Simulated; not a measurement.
Candidate structures of TeO₂, relaxed level by level: TeO2 (P2₁2₁2₁, No. 19); TeO2 (Pbca, No. 61); TeO2 (model structure, Aea2, No. 41, 6 atoms in the cell); TeO2 (model structure, P4₂/mbc, No. 135, 24 atoms in the cell); TeO2 (model structure, started from the polar ZrO2 type, Pbcn, No. 60, 12 atoms in the cell). Levels: LDA (plane waves, PAW), PBE (PAW), PBEsol (PAW), r²SCAN (plane waves, PAW).

### Question
Rank the structures in energy at 0 K, level by level.

### Answer
Lowest: LDA, TeO2 (model structure, started from the polar ZrO2 type, Pbcn, No. 60, 12 atoms in the cell) (within 10 meV/atom of TeO2 (Pbca, No. 61) and TeO2 (P2₁2₁2₁, No. 19), too close to call); PBE, TeO2 (model structure, started from the polar ZrO2 type, Pbcn, No. 60, 12 atoms in the cell) (within 10 meV/atom of TeO2 (Pbca, No. 61), too close to call); PBEsol, TeO2 (model structure, started from the polar ZrO2 type, Pbcn, No. 60, 12 atoms in the cell) (within 10 meV/atom of TeO2 (Pbca, No. 61), too close to call); r²SCAN, TeO2 (P2₁2₁2₁, No. 19) (within 10 meV/atom of TeO2 (Pbca, No. 61) and the Pbcn model structure, too close to call). Energies above the lowest of these candidates, meV/atom:

| structure | LDA | PBE | PBEsol | r²SCAN |
|---|---|---|---|---|
| TeO2 (P2₁2₁2₁, No. 19) | 8 | 13 | 14 | 0 |
| TeO2 (Pbca, No. 61) | 0 | 3 | 3 | 1 |
| TeO2 (model structure, started from the polar ZrO2 type, Pbcn, No. 60, 12 atoms in the cell) | 0 | 0 | 0 | 1 |
| TeO2 (model structure, P4₂/mbc, No. 135, 24 atoms in the cell) | 69 | 51 | 58 | 40 |
| TeO2 (model structure, Aea2, No. 41, 6 atoms in the cell) | 250 | 285 | 267 | 337 |

Started from a measured cell: TeO2 (Pbca, No. 61); TeO2 (P2₁2₁2₁, No. 19).

Static-lattice energies; unlike cells have unlike k meshes, which leaves some meV/atom of uncertainty, and other structures than these can lie lower.

Note: under PBE, the cell of TeO2 (P2₁2₁2₁, No. 19) is over a tenth larger than the published one: the level's own overestimate first of all, though another phase or state, or a fault of the published cell, is possible.

A model structure was made by putting elements into a prototype or built by hand; it is no filed structure, need not be a known phase, and can be a saddle point held by its symmetry.
